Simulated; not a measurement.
## CaCd2As2 (P-3m1, No. 164, 5 atoms in the cell; start mp-7067)

Computed with PBEsol (PAW).

Run with plane-wave cutoff 500 eV, 12×12×6 k mesh (along the axes of the cell as run), Fermi–Dirac smearing 0.05 eV, scalar-relativistic PAW data made under PBE.

Cell (relaxed at this level):

CaCd2As2 is modelled in the trigonal space group P-3m1 (No. 164), Pearson symbol hP5. Cell: a = 4.3712 Å, b = 4.3712 Å, c = 7.0835 Å, α = 90.00°, β = 90.00°, γ = 120.00°. Ca on 1a sees 6 As at 3.022 Å and 6 Cd at 3.621 Å. Cd on 2d has 4 As at 2.691–2.824 Å and 3 Cd at 3.153 Å and 3 Ca at 3.621 Å. As on 2d has 4 Cd at 2.691–2.824 Å and 3 Ca at 3.022 Å. (Neighbours: up to the widest gap in distance over summed covalent radii, below 1.35, at either atom; far metal-metal contacts left out.)

```yaml
band_gap: 0.27 eV (on the SCF k mesh)
```

Note: the relaxation could not lower the start's symmetry, so the cell can be a saddle point above a distorted one.

Spin–orbit coupling is not included.

A start named mp-… is a Materials Project structure, which need not be a measured phase.
